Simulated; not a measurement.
We consider cubic perovskite RbZnF₃, described by PBE0 (plane waves, PAW).

Numerical settings: plane-wave cutoff 460 eV, 6×6×6 k mesh, Fermi–Dirac smearing 0.01 eV, scalar-relativistic PAW data made under PBE.

Response to compression and expansion:

| V (Å³/atom) | P (GPa) | direct gap at Γ (eV) | smallest gap on the k mesh (eV) |
|---|---|---|---|
| 13.408 | 4.60 | 8.714 | 7.231 |
| 13.760 | 2.22 | 8.489 | 7.126 |
| 14.113 | 0.16 | 8.276 | 7.024 |
| 14.393 | -1.28 | 8.113 | 6.945 |
| 14.819 | -3.18 | 7.878 | 6.828 |

The fundamental gap (7.02 eV at the equilibrium volume, on the SCF mesh) lies elsewhere than Γ–Γ.

Note: the relaxation could not lower the start's symmetry, so the cell can be a saddle point above a distorted one.

Spin–orbit coupling is not included.
